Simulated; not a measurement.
The reference is SnSe in the rock salt structure (space group Fm-3m, No. 225).

SnSe is modelled in the cubic space group Fm-3m (No. 225), the rock salt structure, Pearson symbol cF8. Cell: a = 6.019 Å, b = 6.019 Å, c = 6.019 Å, α = 90.00°, β = 90.00°, γ = 90.00°. Sn on 4a is surrounded by 6 Se at 3.010 Å (octahedral). Se on 4b is surrounded by 6 Sn at 3.010 Å (octahedral). (Neighbours: up to the widest gap in distance over summed covalent radii, below 1.35, at either atom; cation-cation and far metal-metal contacts left out.)
(The calculation used a cell of 2 atoms; values per cell refer to that cell.)

Method: r2SCAN, no spin-orbit coupling, earlier PAW set.

Now apply this change: 0.109 electrons added to each cell, a density of 2.0×10^21 cm⁻³, with a uniform compensating background at fixed cell and a 300 K Fermi–Dirac width.

Problem. What does the calculation give for the Fermi level from band edge after the change?

Solution. The Fermi level relative to the doped band's edge (positive inside the band; to 0.05 eV) comes out as +0.55 eV.

Charged cell with a jellium background: band edges are those of the host's band count, energies are not comparable with the neutral cell, and many-body gap narrowing is missing. Whether these cells are dynamically stable was not tested. The zero or small gap of SnSe can change with the level of theory.
